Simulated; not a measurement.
Input and output of a self-consistent single point for LuAlSi (Cmcm, 6 atoms in the cell) (unnamed code).

Level of theory: PBEsol with spin-orbit coupling, PAW files made with PBE (plane waves; the unnamed code).

```
CELL_PARAMETERS angstrom
      1.95531    -4.97024     0.00000
      1.95531     4.97024     0.00000
      0.00000     0.00000     5.53693
ATOMIC_POSITIONS crystal
  Lu 0.69541 0.30459 0.75000
  Lu 0.30459 0.69541 0.25000
  Al 0.00000 0.00000 0.50000
  Al 0.00000 0.00000 0.00000
  Si 0.39885 0.60115 0.75000
  Si 0.60115 0.39885 0.25000
```

Reference input (self-consistent single point, DFT, PBEsol, plane waves, PAW files made with PBE): kpoints.mp_grid.grid = 7 7 5; hamiltonian.xc = pbesol; hamiltonian.pseudopotentials = {kind: paw} (the program's default PAW files); scf.occupations.method = fermi_dirac; scf.occupations.width = 0.0073 Ry. This run's input differs from it in these lines:

Unnamed-code input:
```diff
@@ -19,3 +19,6 @@
     paw: { folder: ./paw }
-    kind: paw
+    kind: paw_fr
+magnetization:
+  noncollinear: true
+  spin_orbit: true
 scf:
```

Log, with long lists cut:

```
SCF iter   1: F=—  HF=-31553.908057 eV  |F-HF|=—  |Δ(HF+E_count)|=         —  Δρ=2.47e-2  dr2=6.75e-1  dr2_m=0.00e0 (ungated)  ethr=3.10e-3  |M|=0.00e0 ∫|m|=0.00e0 μB  |m|>n=0.0e0 m-floor=0.0e0 τ_xc=0.0e0  β_m=0.30  ⟨swp⟩=9.8  Hψ=11668  notcnv=0  defer=20
all-band conjugate gradients solve this SCF's bands
preconditioner: auto → Kerker (q_TF=auto, 2.502 Å⁻¹)
spin=Noncollinear: Kerker preconditioning applied to the charge; magnetization (m_x, m_y, m_z) channels mix plain (no charge-response kernel on spin).
   [... lines left out ...]
SCF iter   8: F=—  HF=-31553.646742 eV  |F-HF|=—  |Δ(HF+E_count)|=   4.76e-7  Δρ=1.74e-5  dr2=2.14e-7  dr2_m=0.00e0 (ungated)  ethr=3.63e-9  |M|=0.00e0 ∫|m|=0.00e0 μB  |m|>n=0.0e0 m-floor=0.0e0 τ_xc=0.0e0  β_m=0.93  ⟨swp⟩=2.1  Hψ=3285  notcnv=0  defer=78
SCF iter   9: F=-31553.646742 eV  HF=-31553.646742 eV  |F-HF|=2.43e-9  |Δ(HF+E_count)|=   2.60e-8  Δρ=1.80e-6  dr2=4.18e-9  dr2_m=0.00e0 (ungated)  ethr=1.56e-10  |M|=0.00e0 ∫|m|=0.00e0 μB  |m|>n=0.0e0 m-floor=0.0e0 τ_xc=0.0e0  ⟨swp⟩=14.4  Hψ=12866  notcnv=0
SCF 1 converged in 9 iterations: F = -31553.646742 eV  dr2 = 4.18e-9
Magnetization: |M| = 0.0000 μB,  M = (+0.0000, +0.0000, +0.0000) μB
Absolute magnetization: 0.0000 μB (∫|m|)
  site 0: m = (+0.0000, +0.0000, +0.0000) μB, |m| = 0.0000 μB  (R = 1.16 Å)
  site 1: m = (+0.0000, +0.0000, +0.0000) μB, |m| = 0.0000 μB  (R = 1.16 Å)
  site 2: m = (+0.0000, +0.0000, +0.0000) μB, |m| = 0.0000 μB  (R = 1.07 Å)
  site 3: m = (+0.0000, +0.0000, +0.0000) μB, |m| = 0.0000 μB  (R = 1.07 Å)
  site 4: m = (+0.0000, +0.0000, +0.0000) μB, |m| = 0.0000 μB  (R = 1.07 Å)
  site 5: m = (+0.0000, +0.0000, +0.0000) μB, |m| = 0.0000 μB  (R = 1.07 Å)
Free energy (F): -31553.646742 eV
Internal energy: -31553.585407 eV  (E = F + TS)
E sigma→0 (E₀):  -31553.616075 eV
Entropy (-TS):   -0.061335 eV (-10.222 meV/atom)
Fermi energy:    12.626197 eV
   [... lines left out ...]
  atom   6  Si     0.00000000    -0.12647408     0.00000000
--- Stress (GPa, compression-positive) ---
        1.105297       0.000000       0.000000
        0.000000      -0.811693       0.000000
        0.000000       0.000000       0.792502
  P = ⅓ Tr σ = 0.3620 GPa (3.620 kbar)
  The stress holds the Pulay correction. Without it, at fixed plane waves, as pw.x and ABINIT print it: P = 0.1716 GPa
```

The run converged in 9 iterations. Against the reference run the pressure goes from 0.64 to 0.36 GPa and the largest force goes from 0.110 to 0.126 eV/Å.

The starting cell comes from a database of computed structures (which also holds hypothetical and non-ambient phases and stackings), without a prior relaxation at this level. Its lattice was rescaled by a random factor within 2.5 % of one. The unnamed code's pressure includes its estimate of the finite-basis (Pulay) stress.
